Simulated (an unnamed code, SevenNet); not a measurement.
For RhAgO₂ (R-3m, No. 166; start mp-1018033), the machine-learned potential SevenNet-0 (trained on PBE and PBE+U data) gives:

| Quantity | Result |
|---|---|
| lattice constant a | 3.133 Å |
| lattice parameter c | 18.924 Å |

Problem. What does PBEsol (unnamed code, plane waves, PAW) give for the same quantities?

Solution. 
- lattice constant a: 3.054 Å (falls by 2.5 %)
- lattice parameter c: 18.576 Å (drops by 1.8 %)

Changes are worked out from the printed values.

Unless a cell is named, each level is at its own relaxed cell (SevenNet-0 13.40, PBEsol 12.50 Å³/atom).

Caveats: the relaxation could not lower the start's symmetry, so the cell can be a saddle point above a distorted one (SevenNet-0, PBEsol). The unnamed code's density-functional and Hartree–Fock values are scalar-relativistic unless marked +SOC, with PAW data made under PBE.

A start named mp-… is a Materials Project structure, which can be a computed phase never made.
